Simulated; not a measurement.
Start of a relaxation of zinc blende InP, (110) cell, strained to GaP (held in plane at the lattice of GaP):

```xyz
4
Lattice="3.8939 0.0000 0.0000 0.0000 5.5049 0.0000 0.0000 0.0000 4.4345" Properties=species:S:1:pos:R:3 pbc="T T T"
In     0.0000     0.0000     0.0000
P      1.9469     1.3762     0.0000
In     1.9469     2.7525     2.2173
P      0.0000     4.1287     2.2173
```

The numbers are results of PBE (plane waves to 420 eV, PAW), not measurements. Spin–orbit coupling is left out. Its k-point mesh 8×6×7, Fermi–Dirac width 0.01 eV.

Held fixed: cell quantities a, b, angles; free forces relaxed under 0.01 eV/Å.

**Question.** What does it relax into, and how much energy is released?

**Answer.** The energy falls by 0.239 eV, and the end has space group Imm2, which the start had and the run cannot lower.

```xyz
4
Lattice="3.8939 0.0000 0.0000 0.0000 5.5049 0.0000 0.0000 0.0000 4.4918" Properties=species:S:1:pos:R:3 pbc="T T T"
In     0.0000    -0.0855     0.0000
P      1.9469     1.4617     0.0000
In     1.9469     2.6670     2.2459
P      0.0000     4.2141     2.2459
```
